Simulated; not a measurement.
Data:

```yaml
crystal:
  lattice:
    - [-1.71396, 1.71396, 5.79490]
    - [1.71396, -1.71396, 5.79490]
    - [1.71396, 1.71396, -5.79490]
  atoms:
    - { symbol: Ta, position: [0.50029, 0.00029, 0.50000] }
    - { symbol: Ta, position: [0.75029, 0.75029, 0.00000] }
    - { symbol: As, position: [0.08231, 0.58231, 0.50000] }
    - { symbol: As, position: [0.33231, 0.33231, 0.00000] }
```

These are r2SCAN, rigid bands (plane waves, PAW, scalar-relativistic) values and carry that method's errors. Condition of this run: functional r2SCAN on the same cell. How the cell was made: cell and atoms relaxed with PBEsol.

Task: Is this a good metal at this level?

Result: No. No gap is resolved, and few carriers conduct, as in a semimetal or a zero-gap semiconductor. N(E_F) = 0.109 states/eV a cell at 300 K and the Drude plasma energy along the best axis is 1.18 eV, against 9 to 13 eV for Cu, Ag and Al at such levels.

Spin-orbit coupling is left out; it can open or close a small gap.
